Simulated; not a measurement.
Lattice thermal conductivity of fcc (Cu type) Al

Method: the phonon Boltzmann equation with three-phonon and isotope scattering; DFT at the PBEsol level; third-order constants from a 64-atom supercell out to 5.3 Å, harmonic mesh 8×8×8, k mesh 16×16×16, scattering mesh 21×21×21. This is the lattice part alone, without phonon-electron scattering, which would lower it where carriers are present.

| T (K) | κ (W/m/K) | κ, relaxation time | coherences (mean) |
|---|---|---|---|
| 100 | 54 | 41 | 0.019 |
| 150 | 36 | 28 | 0.038 |
| 200 | 28 | 21 | 0.050 |
| 250 | 23 | 18 | 0.059 |
| 300 | 19 | 15 | 0.066 |
| 400 | 15 | 11 | 0.077 |
| 500 | 12 | 9.1 | 0.086 |
| 600 | 9.9 | 7.6 | 0.095 |

```yaml
mean free path below which half of κ is carried at 300 K: 12 nm
highest_phonon_frequency: 10.0 THz
exponent n of κ ∝ T⁻ⁿ above 300 K: 0.96
```

Four-phonon, boundary and defect scattering are left out; adding them would lower the computed value.

No phase change or melting is allowed for: the numbers belong to this structure as given.
